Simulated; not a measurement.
The parent structure is HfO2 in the fluorite structure (space group Fm-3m, No. 225; a = 5.098 Å). Axes: x, y, z lie along the cube axes.

Level of theory: DFT with PBE, PAW potentials and a 420 eV plane-wave cutoff, no spin-orbit coupling.

Strains are applied to the cell and any free atomic positions relax; under biaxial strain the out-of-plane vector relaxes too.

One change was made to it. Results:

| quantity | base | after |
|---|---|---|
| band gap | 3.75 eV | 3.62 eV |
| electron mass | 1.2 mₑ along k, 0.74 mₑ across (at X) | 0.41 mₑ out of plane, 1.1 mₑ in plane (at Γ) |
| pressure (mean of the normal stresses, compression positive) | 0.00 GPa | 8.70 GPa |

Question: What was done to the base?
A. biaxial strain +2.50 %, plane normal [001], relaxed out of plane
B. biaxial strain +1.00 %, plane normal [001], relaxed out of plane
C. biaxial strain −0.50 %, plane normal [001], relaxed out of plane
D. biaxial strain +0.50 %, plane normal [001], relaxed out of plane
E. biaxial strain −2.00 %, plane normal [001], relaxed out of plane

Answer: E, biaxial strain −2.00 %, plane normal [001], relaxed out of plane. For comparison, the electron mass in the other runs: biaxial strain +0.50 %, plane normal [001], relaxed out of plane gives 1.2 mₑ along k, 0.75 mₑ across (at X); biaxial strain +1.00 %, plane normal [001], relaxed out of plane gives 1.3 mₑ along k, 0.74 mₑ across (at X); biaxial strain +2.50 %, plane normal [001], relaxed out of plane gives 1.8 mₑ out of plane, 0.62 mₑ in plane (at Γ); biaxial strain −0.50 %, plane normal [001], relaxed out of plane gives 1.2 mₑ along k, 0.74 mₑ across (at X).

Spin-orbit coupling, missing from the scalar runs, can matter with Hf. Masses are band curvatures over ±0.01 Å⁻¹ around the edge. Along k means along the line from Γ to the band edge. Whether these cells are dynamically stable was not tested. This is not the structure that HfO2 has at room temperature and ambient pressure.
